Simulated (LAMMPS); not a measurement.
Consider Si (diamond structure) with 90 % of Si sites Ge, 1728 atoms, at 880 K and 0 GPa, heated as the crystal in molecular dynamics.

Model: classical MD, pair style tersoff, file SiCGe.tersoff (SiCGe.tersoff-Si(D)-Ge), run in LAMMPS.

```yaml
state_found: crystal; no diffusion seen in 30 ps
density: 4.9553 ± 0.0003 g/cm³
volume_per_atom: 22.853 ± 0.001 Å³
enthalpy_per_atom: -3.6911 ± 0.0003 eV
first peak of g(r), Ge-Si: 2.42 Å, height 5.6
coordination number of Ge by Si: 0.40 (counted to 3.14 Å)
coordination number of Si by Ge: 3.64 (counted to 3.14 Å)
first peak of g(r), Ge-Ge: 2.46 Å, height 5.2
coordination number of Ge by Ge: 3.60 (counted to 3.10 Å)
first peak of g(r), Si-Si: 2.39 Å, height 4.6
coordination number of Si by Si: 0.36 (counted to 3.14 Å)
most common Ge-Ge-Ge angle: in the 3° bin centred on 109.5° (mean of all 109°)
most common Ge-Si-Ge angle: in the 3° bin centred on 109.5° (mean of all 109°)
most common Ge-Ge-Si angle: in the 3° bin centred on 109.5° (mean of all 110°)
mean_frequency_of_the_velocity_spectrum: 6.8 THz
cost: around 2.5 core-minutes (rough)
```

Potential: file SiCGe.tersoff of the LAMMPS distribution; its header cites Tersoff, Phys Rev B, 39, 5566 (1989).

Caution: the random arrangement on this lattice is imposed, and need not be a phase that exists in equilibrium. Caution: a run this short can hold a crystal over, or a liquid under, the potential's melting point.

States go by the mean squared displacement: a species diffuses where it passes 1.5 Å², still rises and gives D over 1e-6 cm²/s; a crystal has left its structure where atoms lie 0.35 Å off their sites on average or a cubic box changes its shape by 3 %.

The ± values are statistical; the model's systematic error is not in them.
